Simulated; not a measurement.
The starting structures come from a database of crystals and need not be the phases stable at ambient conditions.

By PBEsol, the system below comes out a metal.

Number of open channels of spin up (imposed ferromagnetic order) at the Fermi level over the two-dimensional zone of Co4N (Pm-3m, not sure to be the ambient phase, 5 atoms a cell, 10.2 Å³ an atom, -7 GPa at this level), current along the normal of (110), in fractions of the in-plane reciprocal vectors; no spin-orbit coupling.

Method: PBEsol (plane waves, PAW).

```
|55555552500000000052555555|
|55552522250000000522252555|
|22225522220000000222255222|
|22255222225000005222225522|
|72252222222000002222222522|
|55522222222000002222222255|
|55552222222000002222222555|
|55555222222000002222225555|
|55599972222000002222799955|
|55555222222000002222225555|
|55552222222000002222222555|
|55522222222000002222222255|
|72252222222000002222222522|
|22255222225000005222225522|
|22225522220000000222255222|
|55552522250000000522252555|
|55555552500000000052555555|
|55555590000000000000955555|
```
Scale: ten equal steps from 0 (start of '0') to 4 (end of '9'), in the order '0123456789'; x runs from -0.500 to 0.462, y from -0.500 (bottom) to 0.444 (top).

### Question
The cell's area is 19.46 Å². Estimate the mean number of channels and the conductance per area of one spin.

### Answer
Mean 1.11 channels, 24 % of the zone closed; G/A = 3.874 × 10⁻⁵ S × 1.11 / 19.46 Å² = 0.22 × 10¹⁵ S/m².
